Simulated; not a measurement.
**LiBr: thickness series**

The reference is LiBr in the rock salt structure (space group Fm-3m, No. 225; a = 5.511 Å). Axes: x, y, z lie along the cube axes.

Free-standing slabs (2 atom(s) a layer) normal to the z axis with 15 Å of vacuum; in-plane cell held at bulk.

All numbers come from DFT with PBE, PAW potentials and a 420 eV plane-wave cutoff, no spin-orbit coupling.

Notes on the quantities. excess energy per area of both faces: slab less bulk energy over the cell's area: twice a surface energy; layer's space group: with vacuum.

| change | smallest direct gap | excess energy per area of both faces | layer's space group |
|---|---|---|---|
| base | 4.91 eV | – | – |
| 1 layer | 4.85 eV | – | P4/mmm (No. 123) |
| 2 layers | 4.97 eV | 0.15 J/m² | P4/nmm (No. 129) |
| 3 layers | 4.91 eV | 0.21 J/m² | P4/mmm (No. 123) |
| 4 layers | 4.91 eV | 0.19 J/m² | P4/nmm (No. 129) |
| 5 layers | 4.89 eV | 0.19 J/m² | P4/mmm (No. 123) |
| 6 layers | 4.88 eV | 0.19 J/m² | P4/nmm (No. 129) |
| 7 layers | 4.88 eV | 0.19 J/m² | P4/mmm (No. 123) |

The excess energy carries the mismatch between the slab's and the bulk's meshes. No phonon test of stability was made.
